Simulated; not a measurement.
# YN: uniaxial strain ε_zz = −3.00 %

Take YN in the rock salt structure (space group Fm-3m, No. 225; a = 4.906 Å) as the base. Axes: x, y, z lie along the cube axes.

It is then changed as follows: uniaxial strain ε_zz = −3.00 %, all other strain components held at zero, atoms relaxed at fixed cell.

Level of theory: PBE, PAW, 420 eV (without spin-orbit coupling). Γ-centred 12×12×12 mesh, Fermi–Dirac width 0.05 eV.

The volume per atom shrinks by 0.44 Å³ (14.76 Å³ → 14.32 Å³) and the space group changes from Fm-3m (No. 225) to I4/mmm (No. 139). The energy increases by 15 meV/atom and the pressure (mean of the normal stresses, compression positive) goes from zero to 5.5 GPa. The band gap becomes zero (base: 0.21 eV) and the stress (xx, yy, zz, yz, xz, xy; compression positive) is (2.6, 2.6, 11.4, 0.0, 0.0, 0.0) GPa (rough).

Final structure:

```yaml
crystal:
  lattice:
    - [0.00000, 2.45292, 2.37933]
    - [2.45292, 0.00000, 2.37933]
    - [2.45292, 2.45292, 0.00000]
  atoms:
    - { symbol: Y, position: [0.00000, 0.00000, 0.00000] }
    - { symbol: N, position: [0.50000, 0.50000, 0.50000] }
```

Cost of the whole job for the changed cell (relaxation, final SCF and bands): roughly 10 core-seconds.

The mesh was chosen for an insulator and is coarse for the gapless case. Without a gap, meshes like the base's 12×12×12 leave anisotropic stresses uncertain by several tenths of a GPa, and small strain energies with them. Whether these cells are dynamically stable was not tested. The final runs are not spin-polarised. A zero or small gap of YN can be the functional's error rather than a property of the material.
